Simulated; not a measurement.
Output of an unnamed-code run (abridged):

```
WARN basis.ecutwfc = 420 eV, the default
Pseudopotentials: kind: paw
Pseudopotential: Ta, paw, valence charge 13
Crystal: 1 atoms, lattice volume = 16.902 Å³
Basis set: ecut = 420 eV, 321 PW (Γ), exchange–correlation on 40×40×40 points (8 copies of the dense FFT grid, shifted against one another)
Bands: 11, of which v1, the nominal top of the filled ones, is band 7 counted from 1 (6 counted from 0)
Symmetry: 48 space group operations
Space group: Im-3m (ITA 229), of the structure as read, at distance tolerance 2.6e-5 Å
k-points: 47 of 1000
Initial density: superposition of atomic densities (chi_scale 0.1, normalization cell)
Initial wavefunctions: pseudopotential atomic-orbital guess
Eigensolver: davidson
Functional: x = pbe(κ = 0.804, μ = 0.2195149727645171), c = pbe(β = 0.06672455060314922)
SCF iter   1: F=—  HF=-9933.249157 eV  |F-HF|=—  |Δ(HF+E_count)|=         —  Δρ=4.22e-2  dr2=3.03e-1  ethr=3.10e-3  ⟨swp⟩=5.0  Hψ=2668  notcnv=0
all-band conjugate gradients solve this SCF's bands
preconditioner: auto → none
SCF iter   2: F=—  HF=-9933.144482 eV  |F-HF|=—  |Δ(HF+E_count)|=   1.05e-1  S|Δr|=    0.00e0  Δρ=1.59e-2  dr2=2.26e-2  ethr=2.33e-3  ⟨swp⟩=2.5  Hψ=1191  notcnv=0  defer=14
SCF iter   3: F=—  HF=-9933.143219 eV  |F-HF|=—  |Δ(HF+E_count)|=   1.26e-3  S|Δr|=    0.00e0  Δρ=4.80e-3  dr2=1.24e-3  ethr=1.74e-4  ⟨swp⟩=2.5  Hψ=697  notcnv=0  defer=14
SCF iter   4: F=—  HF=-9933.143517 eV  |F-HF|=—  |Δ(HF+E_count)|=   2.98e-4  S|Δr|=    0.00e0  Δρ=1.55e-4  dr2=1.21e-6  ethr=9.53e-6  ⟨swp⟩=1.0  Hψ=503  notcnv=0  defer=14
SCF iter   5: F=—  HF=-9933.143517 eV  |F-HF|=—  |Δ(HF+E_count)|=   8.67e-8  S|Δr|=    0.00e0  Δρ=3.04e-5  dr2=4.38e-8  ethr=7.69e-10  ⟨swp⟩=7.5  Hψ=2634  notcnv=0
SCF iter   6: F=-9933.143517 eV  HF=-9933.143517 eV  |F-HF|=5.58e-10  |Δ(HF+E_count)|=   9.41e-9  S|Δr|=    0.00e0  Δρ=4.51e-6  dr2=9.88e-10  ethr=3.37e-10  ⟨swp⟩=2.1  Hψ=1564  notcnv=0
SCF 1 converged in 6 iterations: F = -9933.143517 eV  dr2 = 9.88e-10
SCF converged after 6 iterations
Stability not checked (fill_not_monotonic)
Free energy (F): -9933.143517 eV
Harris-Foulkes:  -9933.143517 eV  (|F-HF|=5.58e-10)
Internal energy: -9933.143910 eV  (E = F + TS)
E sigma→0 (E₀):  -9933.143615 eV
Entropy (-TS):   0.000393 eV (0.393 meV/atom)
Fermi energy:    19.902243 eV
--- Per-component energies (eV) ---
  E_band       = -86.886058
  E_kinetic    = 396.346592
  E_local      = -509.926546  (includes V_loc(G=0)·N_el)
  E_nonlocal   = -10.781758
  E_hartree    = 187.909812
  E_xc         = -322.343831
  E_vxc        = -235.063261  (∫ρ·V_xc dr)
  E_paw        = -8304.858726  (= ΣΔE_a)
  E_vpaw       = -103.280968  (= ΣTr[D̂ρ^β])
  E_aug_tail   = 0.000094  (compensation charges beyond the density's cutoff)
  E_ewald      = -1369.489547
  E_smearing   = 0.000393  (= −TS)
  E_closure    = 0.000000  (closes the sum)
  Σ components = -9933.143517   (vs F -9933.143517, Δ=0.00e0)
--- Forces (eV/Å), atoms counted from 1 ---
  atom   1  Ta    -0.00000000     0.00000000     0.00000000
  max |Σ_I F_I| component: 4.72e-32 eV/Å
--- Stress (GPa, compression-positive) ---
       20.267031      -0.000000       0.000000
       -0.000000      20.267031       0.000000
        0.000000       0.000000      20.267031
  P = ⅓ Tr σ = 20.2670 GPa (202.670 kbar)
  The stress holds the Pulay correction. Without it, at fixed plane waves, as pw.x and ABINIT print it: P = 20.2212 GPa
--- Band table (eV; the first three rows and the last of 47) ---
  k-point 0: bands = ["-47.0829", "-12.9116", "-12.9116", "-12.9116", "11.7302", "20.5907", "20.5907", "20.5907", "24.1006", "24.1006", "34.7194"]
  k-point 1: bands = ["-47.0684", "-13.0628", "-12.9575", "-12.9127", "12.2048", "20.2835", "20.4790", "21.0640", "23.6504", "24.1012", "35.1374"]
  k-point 2: bands = ["-47.0303", "-13.4440", "-13.0758", "-12.9156", "13.4362", "19.5747", "19.9825", "22.4345", "23.3399", "24.1824", "35.6188"]
  k-point 46: bands = ["-46.8172", "-13.9103", "-13.9103", "-13.9103", "15.6708", "15.6708", "27.2350", "27.2350", "27.2350", "29.0620", "29.0620"]
```

The structure:

```xyz
1
Lattice="-1.6167 1.6167 1.6167 1.6167 -1.6167 1.6167 1.6167 1.6167 -1.6167" Properties=species:S:1:pos:R:3 pbc="T T T"
Ta     0.0000     0.0000     0.0000
```

### Question
Write an input that gives this output.

### Answer
Other spellings and defaults could give the same log, and not every line can be read from it. The input that was run (DFT, PBE, plane waves, PAW files):

Unnamed-code input:
```yaml
crystal:
  lattice:
    - [-1.616701, 1.616701, 1.616701]
    - [1.616701, -1.616701, 1.616701]
    - [1.616701, 1.616701, -1.616701]
  atoms:
    - { symbol: Ta, position: [0.000000, 0.000000, 0.000000] }
kpoints:
  mp_grid:
    grid: [10, 10, 10]
hamiltonian:
  xc: pbe
  pseudopotentials:
    paw: { folder: ./paw }
    kind: paw
scf:
  occupations:
    method: methfessel_paxton
    width: 0.136
output:
  forces: true
  eigenvalues: true
  stress: true
```

The starting cell comes from a database of computed structures (which also holds hypothetical and non-ambient phases and stackings), without a prior relaxation at this level. Its lattice was rescaled by a random factor within 2.5 % of one. Spin-orbit coupling is off. Spin polarisation is off. With a pressure of about 20 GPa the cell is away from its equilibrium volume at this level. The unnamed code's pressure includes its estimate of the finite-basis (Pulay) stress.

The unnamed code is a program for electronic structure.
